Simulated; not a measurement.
## PBE against r2SCAN: LiTaO3, pressure 3 GPa

Base system: LiTaO3 (space group R3c, No. 161; a = 5.1918 Å, c = 13.9220 Å (hexagonal axes)).

(Cell as relaxed with PBE.)

Levels (PAW): PBE (420 eV, spin-orbit coupling left out); r2SCAN (500 eV, spin-orbit coupling left out).

Each level relaxes its own structure.

| base | PBE | r2SCAN |
|---|---|---|
| volume per atom | 10.83 Å³ | 10.51 Å³ |
| lattice parameter a | 5.192 Å | 5.137 Å |

Now apply this change: a hydrostatic pressure of 3 GPa.

```json
[
 {"quantity": "volume per atom", "PBE": "10.58 Å³", "r2SCAN": "10.29 Å³"},
 {"quantity": "c/a ratio", "PBE": "2.690", "r2SCAN": "2.695"}
]
```

PBE's volume per atom lies 0.29 Å³ above r2SCAN's (2.8 %); PBE's c/a ratio lies 0.005 below r2SCAN's. Neither level is exact; r2SCAN is the comparison here, not a measurement.

Load acts through the strain it causes; cell and atoms are relaxed under it. Whether these cells are dynamically stable was not tested.
